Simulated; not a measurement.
A structure of rock-salt LiF (0 0 1) on silicon (0 0 1) (film strained to the substrate, started from cuts of the bulks and a machine-learned relaxation; slabs Si12 and F12Li12, which can lie off the formulas) off equilibrium:

```yaml
crystal:
  lattice:
    - [3.86770, 0.00005, 0.03771]
    - [0.00006, 3.86786, -0.01099]
    - [-0.98670, 0.55615, 32.00888]
  atoms:
    - { symbol: Si, position: [0.10225, 0.97259, 0.09804] }
    - { symbol: Si, position: [0.59656, 0.17257, 0.06222] }
    - { symbol: Si, position: [0.61284, 0.46603, 0.18434] }
    - { symbol: Si, position: [0.10570, 0.47377, 0.14157] }
    - { symbol: Si, position: [0.12704, 0.95614, 0.26972] }
    - { symbol: Si, position: [0.61975, 0.96095, 0.22708] }
    - { symbol: Si, position: [0.64127, 0.44840, 0.35495] }
    - { symbol: Si, position: [0.13389, 0.45082, 0.31233] }
    - { symbol: Si, position: [0.15592, 0.93680, 0.44053] }
    - { symbol: Si, position: [0.64837, 0.94292, 0.39768] }
    - { symbol: Si, position: [0.67112, 0.21749, 0.51873] }
    - { symbol: Si, position: [0.16493, 0.43907, 0.48426] }
    - { symbol: F, position: [0.72770, 0.96108, 0.68689] }
    - { symbol: F, position: [0.22770, 0.46113, 0.68673] }
    - { symbol: F, position: [0.21544, 0.96894, 0.62045] }
    - { symbol: F, position: [0.71519, 0.46888, 0.61863] }
    - { symbol: F, position: [0.75147, 0.94812, 0.82024] }
    - { symbol: F, position: [0.25143, 0.44813, 0.82009] }
    - { symbol: F, position: [0.23980, 0.95460, 0.75356] }
    - { symbol: F, position: [0.73979, 0.45461, 0.75342] }
    - { symbol: F, position: [0.77329, 0.93406, 0.95468] }
    - { symbol: F, position: [0.27242, 0.43434, 0.95314] }
    - { symbol: F, position: [0.26255, 0.94159, 0.88684] }
    - { symbol: F, position: [0.76234, 0.44153, 0.88675] }
    - { symbol: Li, position: [0.22759, 0.96127, 0.68623] }
    - { symbol: Li, position: [0.72776, 0.46122, 0.68710] }
    - { symbol: Li, position: [0.71543, 0.96831, 0.62038] }
    - { symbol: Li, position: [0.21585, 0.46843, 0.62231] }
    - { symbol: Li, position: [0.25151, 0.94812, 0.82010] }
    - { symbol: Li, position: [0.75151, 0.44810, 0.82037] }
    - { symbol: Li, position: [0.73981, 0.95460, 0.75343] }
    - { symbol: Li, position: [0.23988, 0.45458, 0.75379] }
    - { symbol: Li, position: [0.27270, 0.93451, 0.95146] }
    - { symbol: Li, position: [0.77245, 0.43433, 0.95281] }
    - { symbol: Li, position: [0.76259, 0.94140, 0.88679] }
    - { symbol: Li, position: [0.26250, 0.44140, 0.88746] }
```

Calculation: PBE (plane waves to 420 eV, PAW). No spin–orbit coupling; the runs are not spin-polarised. Its k-point mesh 6×6×1, Fermi–Dirac width 0.05 eV.

Q: What forces act on the atoms (eV/Å, in the order given), and what is the pressure?

A: 
```
atom      Fx      Fy      Fz
----  ------  ------  ------
Si1    0.003  -0.005  -0.005
Si2    0.004   0.008   0.007
Si3    0.004   0.010   0.003
Si4    0.003  -0.005   0.007
Si5    0.002  -0.002  -0.004
Si6    0.002  -0.006   0.006
Si7    0.001  -0.024   0.001
Si8    0.004   0.015  -0.002
Si9    0.002   0.001   0.005
Si10   0.005   0.011   0.005
Si11   0.003   0.055  -0.039
Si12   0.000  -0.052   0.037
F13    0.000   0.004  -0.012
F14   -0.001   0.005  -0.013
F15   -0.001  -0.005   0.008
F16    0.000   0.001  -0.014
F17   -0.001  -0.001  -0.003
F18   -0.002   0.000  -0.006
F19   -0.001   0.000  -0.006
F20   -0.001   0.000  -0.012
F21   -0.002  -0.003  -0.012
F22   -0.003  -0.002  -0.012
F23   -0.003  -0.004  -0.004
F24   -0.001  -0.003  -0.007
Li25  -0.001   0.001   0.001
Li26  -0.001  -0.002   0.012
Li27   0.001  -0.004   0.004
Li28  -0.001   0.007   0.000
Li29  -0.002   0.000   0.003
Li30  -0.002   0.000   0.005
Li31  -0.001   0.000   0.006
Li32  -0.001   0.000   0.007
Li33  -0.002  -0.004   0.010
Li34  -0.002   0.001   0.009
Li35  -0.003   0.001   0.007
Li36  -0.001   0.000   0.011
```

Pressure: 1.23 GPa.
